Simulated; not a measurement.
# PBE against r2SCAN: KNbO3, pressure 30 GPa

Take KNbO₃ (space group P4mm, No. 99; a = 3.993 Å, c = 4.223 Å) as the base.

(Cell as relaxed with PBE.)

Levels (PAW): PBE (420 eV, no SOC); r2SCAN (500 eV, no spin-orbit coupling).

Each level relaxes its own structure.

```
base                      PBE    r2SCAN
-------------------  --------  --------
volume per atom      13.46 Å³  12.98 Å³
lattice parameter a   3.993 Å   3.975 Å
```

Modification: cell and atoms relaxed at a pressure of 30 GPa.

```json
[
 {"quantity": "c/a ratio", "PBE": "1.004", "r2SCAN": "___"},
 {"quantity": "shortest interatomic distance", "PBE": "1.877 Å", "r2SCAN": "___"}
]
```

Problem. Given the PBE results, estimate those of r2SCAN.

Solution. 
- c/a ratio, r2SCAN: 1.003
- shortest interatomic distance, r2SCAN: 1.876 Å

The two differ in detail. Neither level is exact; r2SCAN is the comparison here, not a measurement.

Load acts through the strain it causes; cell and atoms are relaxed under it. Whether these cells are dynamically stable was not tested. Competing high-pressure phases were not computed. This is not the structure that KNbO3 has at room temperature and ambient pressure.
